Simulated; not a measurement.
The starting structures come from a database of crystals and need not be the phases stable at ambient conditions.

```
Cd2SSe
1.0
    4.29765     0.00000     0.00000
   -2.14883     3.72187     0.00000
    0.00000     0.00000     7.00787
Cd Se S
2 1 1
Cartesian
  0.00000   0.00000   3.43547
  0.00000   2.48125   0.06756
  0.00000   2.48125   4.38517
  0.00000   0.00000   0.85762
```

Space group of this cell: P3m1. The cell is taken as given; by r2SCAN its mean pressure is -1.7 GPa.

Method: r2SCAN (plane waves, PAW).

The current runs along the normal of the first two printed vectors; no spin-orbit coupling. Scaled by the factor s: all lengths (ions clamped). The meshes follow the cell: 12×12×6 and 12×12 across at s = 0.98, 12×12×4 and 12×12 across at s = 1.00, 12×12×4 and 12×12 across at s = 1.02.

```csv
s,mean pressure (GPa),slowest mid-gap decay constant κ (1/Å)
0.98,1.6,?
1.00,-1.7,0.098
1.02,-4.2,0.089
```

Problem. Take the slope of the slowest mid-gap decay constant κ against ln s from the two given rows, extrapolate to s = 0.98, and say what the run there gives.

Solution. Slope = (0.089 − 0.098) / ln 1.02 = -0.454 1/Å. The line gives 0.098 + (-0.454) × ln 0.98 = 0.107 1/Å. The run gives 0.106 1/Å, which agrees with the line within the rounding of the printed values.
